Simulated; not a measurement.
A 64-atom cell of Be on the Ga site in zinc-blende GaP, charge −1, off equilibrium (a step of a relaxation). Computed with PBE, PAW (plane waves to 420 eV). 2×2×2 shifted k-points, no spin polarisation. The relaxation began from host sites, with small random moves. Other starts of this defect can end lower.

```
64
Lattice="11.015 0.000 0.000 0.000 0.000 -11.015 0.000 11.015 0.000" Properties=species:S:1:pos:R:3 pbc="T T T"
Be    -0.007     0.003    -0.001
Ga    -0.047     2.722    -2.690
Ga     2.705     2.720    -0.003
Ga     2.708    -0.038    -2.748
P      1.371     4.120    -1.377
P      1.374     1.376    -4.118
P      4.114     1.367    -1.384
P      4.126     4.126    -4.128
Ga    -0.003     5.514    -0.003
Ga    -0.001     8.271    -2.723
Ga     2.687     8.309    -0.010
Ga     2.749     5.513    -2.750
P      1.280     9.714    -1.291
P      1.364     6.892    -4.122
P      4.116     6.895    -1.361
P      4.124     9.642    -4.121
Ga    -0.002     0.005    -5.500
Ga     0.033     2.724    -8.314
Ga     2.748     2.746    -5.513
Ga     2.699     0.022    -8.287
P      1.370     4.125    -6.892
P      1.299     1.307    -9.725
P      4.125     1.365    -6.888
P      4.121     4.120    -9.653
Ga     0.003     5.503    -5.502
Ga    -0.031     8.286    -8.264
Ga     2.751     8.265    -5.505
Ga     2.750     5.500    -8.272
P      1.372     9.642    -6.897
P      1.375     6.897    -9.636
P      4.127     6.883    -6.890
P      4.115     9.638    -9.637
Ga     5.498    -0.001    -0.001
Ga     5.505     2.742    -2.748
Ga     8.262     2.745    -0.013
Ga     8.287     0.049    -2.722
P      6.886     4.126    -1.371
P      6.893     1.368    -4.127
P      9.723     1.307    -1.290
P      9.648     4.116    -4.120
Ga     5.497     5.507     0.001
Ga     5.504     8.268    -2.742
Ga     8.262     8.296     0.030
Ga     8.262     5.504    -2.749
P      6.897     9.647    -1.371
P      6.888     6.890    -4.128
P      9.632     6.892    -1.374
P      9.642     9.638    -4.119
Ga     5.504    -0.002    -5.506
Ga     5.505     2.743    -8.271
Ga     8.278     2.745    -5.513
Ga     8.310    -0.039    -8.317
P      6.889     4.126    -6.888
P      6.895     1.369    -9.643
P      9.646     1.371    -6.901
P      9.639     4.126    -9.637
Ga     5.501     5.511    -5.506
Ga     5.507     8.274    -8.270
Ga     8.267     8.273    -5.512
Ga     8.269     5.510    -8.261
P      6.890     9.649    -6.893
P      6.884     6.889    -9.649
P      9.646     6.888    -6.883
P      9.714     9.718    -9.718
```

Question: Which atoms (counted from 1) feel the largest forces, and how much energy is released by the end of this relaxation?

Answer: 
| atom | Fx | Fy | Fz | size (eV/Å) |
|---|---|---|---|---|
| Ga35 | 0.28 | -0.21 | -0.05 | 0.35 |
| P39 | -0.20 | -0.12 | 0.24 | 0.34 |
Relaxation lowers the energy by 0.063 eV.
